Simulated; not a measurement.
## Several settings converged on a (001) slab of PbO (cut from a parent of space group no. 129; 8 atoms in the cell)

```
CELL_PARAMETERS angstrom
      3.99194     0.00000     0.00000
      0.00000     3.99194     0.00000
      0.00000     0.00000    21.40152
ATOMIC_POSITIONS crystal
  Pb 0.50000 0.00000 0.32708
  Pb 0.00000 0.50000 0.43766
  O  0.50000 0.50000 0.38237
  O  0.00000 0.00000 0.38237
  Pb 0.50000 0.00000 0.56234
  Pb 0.00000 0.50000 0.67292
  O  0.50000 0.50000 0.61763
  O  0.00000 0.00000 0.61763
```

Base method: PBE, PAW files (plane waves).

Base settings: basis.ecutwfc = 420 eV; kpoints.mp_grid.grid = 6 6 1; hamiltonian.xc = pbe; hamiltonian.pseudopotentials = {kind: paw} (the program's default PAW files); scf.occupations.method = fermi_dirac; scf.occupations.width = 0.02 eV.

The count of work is k-points × plane waves × bands × iterations; it is no time. 

**The k-point mesh**

Only quantities that move along the ladder and can be compared are tabulated.

| kpoints.mp_grid.grid | free energy less the last step's (meV/atom) | largest difference of a force vector from the last step's (eV/Å) | gap on the mesh (eV) | count of work / last |
|---|---|---|---|---|
| 2 2 1 | 12.29 | 0.091 | 2.033 | 0.061 |
| 3 3 1 | 0.81 | 0.046 | 2.244 | 0.067 |
| 4 4 1 | 0.57 | 0.003 | 2.040 | 0.13 |
| 5 5 1 | 0.04 | 0.001 | 2.245 | 0.13 |
| 6 6 1 | 0.01 | 0.000 | 2.037 | 0.22 |
| 7 7 1 | -0.01 | 0.000 | 2.209 | 0.22 |
| 8 8 1 | -0.01 | 0.000 | 2.024 | 0.33 |
| 10 10 1 | 0.00 | 0.000 | 2.026 | 0.47 |
| 11 11 1 | 0.00 | 0.000 | 2.102 | 0.47 |
| 13 13 1 | 0.00 | 0.000 | 2.081 | 0.62 |
| 16 16 1 | 0.00 | 0.000 | 2.024 | 1.0 |

Coarsest kpoints.mp_grid.grid that holds the free energy within 1 meV/atom of the last step, with all finer ones: 3 3 1, at 0.067 of the last step's count of work; the step before is off by 12 meV/atom.

Coarsest kpoints.mp_grid.grid that holds the forces within 0.02 eV/Å of the last step, with all finer ones: 4 4 1, at 0.13 of the last step's count of work; the step before is off by 0.046 eV/Å.

The gap on the mesh jumps up and down from mesh to mesh; it is no smooth measure of convergence.

**The depth of the slab**

On a (001) slab of PbO (cut from a parent of space group no. 129; 4 atoms in the cell), and deeper slabs.

The mesh stays at the base's, so the ladder's end is converged at best in this setting alone.

Only quantities that move along the ladder and can be compared are tabulated.

```tsv
atoms	gap on the mesh (eV)	count of work / last
4	2.582	0.051
8	2.037	0.15
12	1.673	0.27
16	1.518	0.43
20	1.438	0.73
24	1.393	1.0
```

Smallest size that holds the gap on the mesh within 0.1 eV of the last step, with all finer ones: 20; the step before is off by 0.12 eV.

On the base run: the starting cell has typed, rounded lattice constants, without a prior relaxation at this level. The slab is cut from that crystal, and its faces are unrelaxed. Its lattice was rescaled by up to half a per cent. Spin-orbit coupling is off. Spin polarisation is off, though cut faces can carry moments; a gap of a slab can lie between surface states.

Keys are those of the program.
